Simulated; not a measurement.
Si (Fd-3m), PBEsol with spin-orbit coupling, rigid bands: Condition of this run: hydrostatic pressure 2 GPa (the target of the relaxation). band gap 0.41 eV, N_c = 2.94e19 cm⁻³ and N_v = 2.21e19 cm⁻³ at 300 K, conductivity masses of 0.281 mₑ (electrons) and 0.353 mₑ (holes). Take k_BT = 0.02585 eV.

**Question.** What built-in voltage has an abrupt junction with N_A = 1e16 and N_D = 1e17 cm⁻³, all dopants ionised?

**Answer.** V_bi = E_g/e − (k_BT/e) ln(N_c N_v/(N_A N_D)) = 0.41 − 0.02585 × 13.38 = 0.06 V. This is only a rough value: the formula needs dopings far above the intrinsic carrier density, which at this small computed gap is close to N_A.

**Question.** A film of it is 8 nm thick. Estimate the confinement energies in an infinite well.

**Answer.** ħ²π²/(2m t²) = 0.376 eV·nm²/(m/mₑ × t²) gives 20.9 meV for electrons and 16.6 meV for holes, so the gap would widen to about 0.45 eV. Finite barriers and nonparabolic bands lower this, and with several valleys or bands the heaviest mass along the normal sets the lowest level, not this average.

**Question.** Find the intrinsic carrier density and the intrinsic Fermi level.

**Answer.** n_i = √(N_c N_v) exp(−E_g/2k_BT) = 2.55e19 × exp(−7.93) = 9.2e15 cm⁻³. The level lies (k_BT/2) ln(N_v/N_c) = -4 meV from mid-gap (positive towards the conduction band). Each 0.1 eV added to the gap lowers n_i by a factor of 6.9.

Rigid, parabolic bands with the computed gap; masses take one relaxation time for all states. PBEsol puts silicon's gap far too low, so real silicon has a far lower intrinsic carrier density and a higher built-in voltage.
